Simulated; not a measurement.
# Effect of Ru on a Si site, symmetric start on TiSi2

Take a 12-atom supercell of TiSi2 (space group Fddd, No. 70; a = 4.760 Å, b = 8.180 Å, c = 8.500 Å) at its relaxed geometry as the base.

Modification: one Si atom is replaced by Ru, atoms relaxed at fixed cell.

Calculations: PBEsol, no spin-orbit coupling. Settings: 6×7×6 k-points, 0.05 eV Fermi–Dirac smearing.

```tsv
quantity	base	changed	shift
pressure	0.0 GPa	2.6 GPa	+2.6 GPa
energy gained by relaxation	–	0.18 eV	–
```

Final structure:

```
CELL_PARAMETERS angstrom
      0.00000     4.09011     4.24993
      4.76015     0.00000     0.00000
      0.00000     4.09011    -4.24993
ATOMIC_POSITIONS crystal
  Ru 0.19345 0.50000 0.19345
  Si 0.65366 0.00000 0.65366
  Si 0.85760 0.50000 0.85760
  Si 0.32532 0.00000 0.32532
  Si 0.32857 0.73912 0.83976
  Si 0.83976 0.26088 0.32857
  Si 0.65509 0.75162 0.15865
  Si 0.15865 0.24838 0.65509
  Ti 0.99920 0.00000 0.99920
  Ti 0.50244 0.50000 0.50244
  Ti 0.50106 0.24759 0.98520
  Ti 0.98520 0.75241 0.50106
```

In so small a cell the defect repeats every few ångströms: this is an ordered compound, not a dilute defect. The defect started on the symmetric site and kept its symmetry, so it may sit on a saddle. The final runs are not spin-polarised. The defect cell is not spin-polarised.
